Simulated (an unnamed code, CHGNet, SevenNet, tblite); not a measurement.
# How well does each level of theory give the c axis length of tetragonal perovskite PbTiO3?

Reference value: 4.155 Å (measured, 0 K, extrapolated to 0 K; as tabulated in Zhang et al. (2017), arXiv:1702.04817).

Task: What do GFN1-xTB, CHGNet-r²SCAN, SevenNet-l3i5, LDA, PBEsol, r²SCAN, HSE06 give, and how far is each from the reference?

Result: 
```csv
level (code),value (Å),difference (%)
GFN1-xTB (tblite),4.102,-1.28
CHGNet-r²SCAN (CHGNet),4.252,+2.33
SevenNet-l3i5 (SevenNet),4.793,+15.4
LDA (unnamed code),4.055,-2.41
PBEsol (unnamed code),4.263,+2.60
r²SCAN (unnamed code),4.484,+7.92
HSE06 (unnamed code),4.684,+12.7
```

The best agreement in this table is that of GFN1-xTB (-1.28 %), but for the c axis alone: its a axis, 3.750 Å, is the shortest of all the levels here. SevenNet-l3i5 (+15.4 %) misses by most. No level tried lands within 1 %. SevenNet-l3i5, r²SCAN and HSE06 keep the tetragonal ferroelectric phase (P4mm) but stretch it far too much along c. PBE, on whose data SevenNet-l3i5 was trained, is known for the same overestimate.

The measured value isn't corrected to a static lattice, so vibrations enter the comparison. Density-functional levels without +SOC have no spin–orbit coupling. GFN1-xTB: the method was fitted mainly to molecules. GFN1-xTB: the run uses a supercell at the zone centre in place of a k mesh. Cutoffs and k meshes differ between the levels. The unnamed code's density-functional and Hartree–Fock values are scalar-relativistic unless marked +SOC, with PAW data made under PBE.

Machine-learned potentials (CHGNet-r²SCAN, SevenNet-l3i5) are trained on DFT data, which may include these solids.

Differences are worked out from the printed values.

The unnamed code is an electronic-structure program.
